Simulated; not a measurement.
Starting structure for the (221) surface of fluorite-type CoSi2 in its 1x1 cell (cut with top plane 2 Si, bottom plane 2 Si), outermost plane spacing 0.45 Å in the ideal cut (one of several cuts of this face), with 2 Si a cell over the bulk's ratio.

```
CELL_PARAMETERS angstrom
      3.79009     0.00000     0.00000
      0.00000    11.37028     0.00000
      0.00000     0.00000    26.00000
ATOMIC_POSITIONS crystal
  Si 0.50000 0.11111 0.31103
  Si 0.00000 0.61111 0.31103
  Co 0.50000 0.72222 0.32821
  Si 0.00000 0.83333 0.34538
  Si 0.50000 0.33333 0.34538
  Co 0.00000 0.44444 0.36256
  Si 0.50000 0.55556 0.37974
  Si 0.00000 0.05556 0.37974
  Co 0.50000 0.16667 0.39692
  Si 0.00000 0.27778 0.41410
  Si 0.50000 0.77778 0.41410
  Co 0.00000 0.88889 0.43128
  Si 0.50000 0.00000 0.44846
  Si 0.00000 0.50000 0.44846
  Co 0.50000 0.61111 0.46564
  Si 0.00000 0.72222 0.48282
  Si 0.50000 0.22222 0.48282
  Co 0.00000 0.33333 0.50000
  Si 0.50000 0.44444 0.51718
  Si 0.00000 0.94444 0.51718
  Co 0.50000 0.05556 0.53436
  Si 0.00000 0.16667 0.55154
  Si 0.50000 0.66667 0.55154
  Co 0.00000 0.77778 0.56872
  Si 0.50000 0.88889 0.58590
  Si 0.00000 0.38889 0.58590
  Co 0.50000 0.50000 0.60308
  Si 0.00000 0.61111 0.62026
  Si 0.50000 0.11111 0.62026
  Co 0.00000 0.22222 0.63744
  Si 0.50000 0.33333 0.65462
  Si 0.00000 0.83333 0.65462
  Co 0.50000 0.94444 0.67179
  Si 0.00000 0.05556 0.68897
  Si 0.50000 0.55556 0.68897
```

Method: PBE (plane waves to 420 eV, PAW).

Model: 35-atom slab, Co11Si24, 9.8 Å thick at the start (thin: gaps and levels are the slab's own), 10x4x1 mesh, Fermi-Dirac 0.1 eV, dipole correction, all atoms relaxed; held to the start's symmetry, so lower structures may exist; no spin (magnetic order not tried), no spin-orbit, no U.

Question: Which atoms move most when this structure relaxes, how far, and what energy is gained?

Answer: the energy falls by 0.36 eV. Moves over a fifth of the largest (Å, atoms counted from 1):

```
atom    Δx     Δy     Δz
----  ----  -----  -----
Si8   0.00  -0.04  -0.18
Si28  0.00   0.04   0.18
Si2   0.00  -0.01   0.14
Si34  0.00   0.01  -0.14
Co9   0.00  -0.12   0.03
Co27  0.00   0.12  -0.03
Si13  0.00  -0.01   0.11
Si23  0.00   0.01  -0.11
Co15  0.00  -0.01  -0.09
Co21  0.00   0.01   0.09
Co6   0.00  -0.08  -0.02
Si7   0.00  -0.02  -0.08
Si29  0.00   0.02   0.08
Co30  0.00   0.08   0.02
Si1   0.00   0.07  -0.01
Si5   0.00  -0.07   0.03
Si10  0.00  -0.07   0.02
Si26  0.00   0.07  -0.02
Si31  0.00   0.07  -0.03
Si35  0.00  -0.07   0.01
Si14  0.00  -0.02  -0.05
Si22  0.00   0.02   0.05
Si4   0.00   0.00   0.04
Si11  0.00   0.02  -0.04
Si25  0.00  -0.02   0.04
Si32  0.00   0.00  -0.04
```

Path of the relaxation:

```tsv
step	E − E_final (eV)	largest force component (eV/Å)
1	0.360	0.814
2	0.122	0.383
3	0.019	0.108
4	0.011	0.074
6	0.005	0.031
8	0.000	0.021
10	0.000	0.014
```
